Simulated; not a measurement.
# CsSnI3, response to strain

The parent structure is CsSnI₃ in the cubic perovskite structure (space group Pm-3m, No. 221).

```
CsSnI3
1.0
    6.27131     0.00000     0.00000
    0.00000     6.27131     0.00000
    0.00000     0.00000     6.27131
Cs Sn I
1 1 3
Direct
  0.00000   0.00000   0.00000
  0.50000   0.50000   0.50000
  0.50000   0.00000   0.50000
  0.00000   0.50000   0.50000
  0.50000   0.50000   0.00000
```

Cartesian axes are those of the cell as printed.

Strains are applied to the cell and any free atomic positions relax.

All numbers come from PBE, PAW, 420 eV (no spin-orbit coupling).

```json
[
 {"uniaxial strain ε_zz (%)": "-3", "band gap (eV)": "0.24"},
 {"uniaxial strain ε_zz (%)": "-2.4", "band gap (eV)": "0.28"},
 {"uniaxial strain ε_zz (%)": "-1.8", "band gap (eV)": "0.33"},
 {"uniaxial strain ε_zz (%)": "-1.2", "band gap (eV)": "?"},
 {"uniaxial strain ε_zz (%)": "-0.6", "band gap (eV)": "0.41"},
 {"uniaxial strain ε_zz (%)": "0", "band gap (eV)": "0.45"}
]
```

**Question.** Fit E_g = E₀ + Dε (ε in %) to the rows shown and predict the withheld row.

**Answer.** Least squares on the printed values gives E₀ = 0.45 eV, D = 70.3 meV per % of strain (largest residual 0.00 eV); this predicts 0.37 eV, and the run gives 0.37 eV, in agreement.

With I present, leaving out spin-orbit coupling can change the band edges. No phonon test of stability was made. Many cubic perovskites are stable only at high temperature; tilts and polar distortions were not tested. The zero or small gap of CsSnI3 under uniaxial strain ε_zz = −3.00 % and CsSnI3 under uniaxial strain ε_zz = −2.40 % can change with the level of theory.
